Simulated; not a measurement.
## N on the 1x1 (0001) surface of Ti3Al (cut with top plane Al + 3 Ti), one in a 1x1 cell, started at the site 'top Ti'

Host crystal: Ti3Al, a metal or without a clear band gap (PBE).

Computed with PBE (plane waves to 420 eV, PAW).

Set-up: 17 atoms, 7.1 Å thick at the start under the adsorbate (thin: gaps and levels are the slab's own); mesh 6x6x1; 0.1 eV smearing; dipole correction on; 8 atoms held, the rest relaxed; start symmetry kept, larger cells not searched; spin-polarised, no spin-orbit, no U, no dispersion correction. At the end it is bonded to 3 Ti. In PBE it is, or lies within 0.03 eV of, the lowest of the starts that converged.

```yaml
adsorption energy against ½ N2(g): -2.78 eV
work_function_of_the_top_face: 4.85 eV
change_of_the_work_function: 0.55 eV
change_of_the_step_from_the_bottom_to_the_top_vacuum_level_against_the_clean_slab: 0.51 eV
energy_released_by_relaxation: 5.88 eV
height of the binding atom over the mean of the host atoms within 0.3 Å of the top one: 0.900 Å
magnetic_moment_of_the_cell: 2.22 μB (from the slab's bare, held bottom face, whose three Ti carry 0.48 μB each; N and the top layer carry almost none)
nearest_host_atoms_of_the_binding_atom: Ti at 1.89 Å, Ti at 1.89 Å, Ti at 1.89 Å
largest_move_of_a_host_atom: 0.18 Å
caution: the clean host was not checked against rearrangement in a larger or rattled cell
note: in the relaxation the adsorbate left its starting site by 1.6 Å
cost: roughly 40 core-minutes
```

A negative adsorption energy means that the adsorbate is more stable on the surface than in its reference.
